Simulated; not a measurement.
Unnamed-code run on LuTlSe2 (R3m, 4 atoms in the cell): self-consistent single point.

Method: LDA (PW92), default PAW files made with PBE (plane waves; the unnamed code).

The change in words: lattice scaled by 0.98; kpoints.mp_grid.grid: 7 7 7 → 8 8 8. Reference geometry:
```
LuTlSe2
1.0
    2.04566     1.18107     7.76154
   -2.04566     1.18107     7.76154
    0.00000    -2.36213     7.76154
Lu Tl Se
1 1 2
Direct
  0.00215   0.00215   0.00215
  0.50000   0.50000   0.50000
  0.73314   0.73314   0.73314
  0.26686   0.26686   0.26686
```

Reference input (self-consistent single point, DFT, LDA (PW92), plane waves, default PAW files made with PBE): basis.ecutwfc = 420 eV; kpoints.mp_grid.grid = 7 7 7; hamiltonian.xc = lda; hamiltonian.pseudopotentials = {kind: paw} (the program's default PAW files); scf.occupations.method = fixed. This run's input differs from it in these lines:

Unnamed-code input:
```diff
@@ -3,5 +3,5 @@
   lattice:
-    - [2.045664, 1.181065, 7.761538]
-    - [-2.045664, 1.181065, 7.761538]
-    - [0.000000, -2.362129, 7.761538]
+    - [2.004751, 1.157444, 7.606307]
+    - [-2.004751, 1.157444, 7.606307]
+    - [0.000000, -2.314886, 7.606307]
   atoms:
@@ -14,3 +14,3 @@
 kpoints:
-  mp_grid: { grid: [7, 7, 7] }
+  mp_grid: { grid: [8, 8, 8] }
 hamiltonian:
```

Output, abridged:

```
SCF iter   1: F=—  HF=-36411.283902 eV  |F-HF|=—  |Δ(HF+E_count)|=         —  Δρ=4.48e-3  dr2=1.59e-2  ethr=1.77e-3  ⟨swp⟩=5.0  Hψ=9852  notcnv=0  defer=285
all-band conjugate gradients solve this SCF's bands
preconditioner: auto → Resta (q_TF=auto, 2.546 Å⁻¹)
SCF iter   2: F=—  HF=-36411.278029 eV  |F-HF|=—  |Δ(HF+E_count)|=   5.87e-3  Δρ=2.51e-3  dr2=4.59e-3  ethr=2.28e-5  ⟨swp⟩=3.0  Hψ=5776  notcnv=0  defer=322
   [... lines left out ...]
SCF iter   5: F=—  HF=-36411.276832 eV  |F-HF|=—  |Δ(HF+E_count)|=   4.61e-5  Δρ=8.28e-5  dr2=9.68e-6  ethr=2.81e-7  ⟨swp⟩=2.0  Hψ=4703  notcnv=0  defer=274
SCF iter   6: F=—  HF=-36411.276830 eV  |F-HF|=—  |Δ(HF+E_count)|=   2.01e-6  Δρ=3.58e-5  dr2=1.66e-6  ethr=1.38e-8  ⟨swp⟩=2.8  Hψ=5015  notcnv=0  defer=148
SCF iter   7: F=—  HF=-36411.276830 eV  |F-HF|=—  |Δ(HF+E_count)|=   1.69e-7  Δρ=1.37e-5  dr2=3.17e-7  ethr=2.37e-9  ⟨swp⟩=3.0  Hψ=5080  notcnv=0  defer=148
SCF iter   8: F=-36411.276830 eV  HF=-36411.276830 eV  |F-HF|=5.73e-9  |Δ(HF+E_count)|=   8.72e-9  Δρ=4.65e-6  dr2=3.04e-8  ethr=1.43e-10  ⟨swp⟩=13.4  Hψ=19037  notcnv=0
SCF 1 converged in 8 iterations: F = -36411.276830 eV  dr2 = 3.04e-8
Free energy (F): -36411.276830 eV
Internal energy: -36411.276830 eV  (E = F + TS)
E sigma→0 (E₀):  -36411.276830 eV
Fermi energy:    10.284201 eV
--- Forces (eV/Å), atoms counted from 1 ---
  atom   1  Lu     0.00000000    -0.00000002    -0.49658025
  atom   2  Tl     0.00000000     0.00000001     0.13247444
  atom   3  Se     0.00000000     0.00000002     0.42725890
  atom   4  Se     0.00000000    -0.00000000    -0.06314777
--- Stress (GPa, compression-positive) ---
       -0.848306       0.000000       0.000000
        0.000000      -0.848306      -0.000000
        0.000000      -0.000000      -0.964646
  P = ⅓ Tr σ = -0.8871 GPa (-8.871 kbar)
  The stress holds the Pulay correction. Without it, at fixed plane waves, as pw.x and ABINIT print it: P = -0.9216 GPa
```

The run converged in 8 iterations. Against the reference run the free energy drops by 25.6 meV/atom, the pressure goes from -3.87 to -0.89 GPa, the largest force goes from 0.444 to 0.497 eV/Å and the gap on the mesh goes from 0.999 to 0.738 eV. The gap's change isn't that of compression alone: the 8×8×8 mesh holds zone-boundary points, the valence-band top among them, which the 7×7×7 mesh misses.

The starting cell comes from a database of computed structures (which also holds hypothetical and non-ambient phases and stackings), without a prior relaxation at this level. Its lattice was rescaled by up to half a per cent. One atom was moved a little off its site on purpose. For this run, on top of that: lattice scaled by 0.98. Spin-orbit coupling is off. The unnamed code's pressure includes its estimate of the finite-basis (Pulay) stress.
